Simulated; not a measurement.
**1T (CdI2-type) GeI2 (model structure)**

Level of theory: PBE-D4 (PAW).

Cell: relaxed at this level.

```
Property                         Value
-------------------------  -----------
interlayer binding energy  13.7 meV/Å²
layer repeat distance          6.833 Å
```

Note: the relaxation could raise the start's symmetry but not lower it, so the cell can be a saddle point.

Spin–orbit coupling is not included.

Computed values are for the static lattice.

Computing time: around 2.1 core-minutes (rough).

A model structure was made by putting elements into a prototype or built by hand; it is no filed structure, need not be a known phase, and can be a saddle point held by its symmetry.
